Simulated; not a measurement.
## MoS2 (P-3m1, No. 164, 12 atoms in the cell: a film of four layers with vacuum between its periodic images, not the bulk crystal; start mp-1027525; a measured phase of this formula has another space group)

Computed with LDA (PAW).

Numerical settings: plane-wave cutoff 520 eV, 12×12×1 k mesh (along the axes of the cell as run), Fermi–Dirac smearing 0.01 eV, no spin polarisation, scalar-relativistic PAW data made under PBE.

Cell (relaxed at this level):

```
MoS2
1.0
    3.12163     0.00000     0.00000
   -1.56082     2.70341     0.00000
    0.00000     0.00000    32.68053
Mo S
4 8
Direct
  0.66667   0.33333   0.90760
  0.33333   0.66667   0.09240
  0.66667   0.33333   0.27709
  0.33333   0.66667   0.72291
  0.33333   0.66667   0.95516
  0.66667   0.33333   0.04484
  0.33333   0.66667   0.32458
  0.66667   0.33333   0.67542
  0.66667   0.33333   0.77048
  0.33333   0.66667   0.22952
  0.66667   0.33333   0.13996
  0.33333   0.66667   0.86004
```

```json
{
 "band_gap": "0.87 eV (on the SCF k mesh)",
 "Γ–Γ gap": "2.20 eV"
}
```

Note: the relaxation could not lower the start's symmetry, so the cell can be a saddle point above a distorted one.

Spin–orbit coupling is not included.

A start named mp-… is a Materials Project structure, which need not be a measured phase.
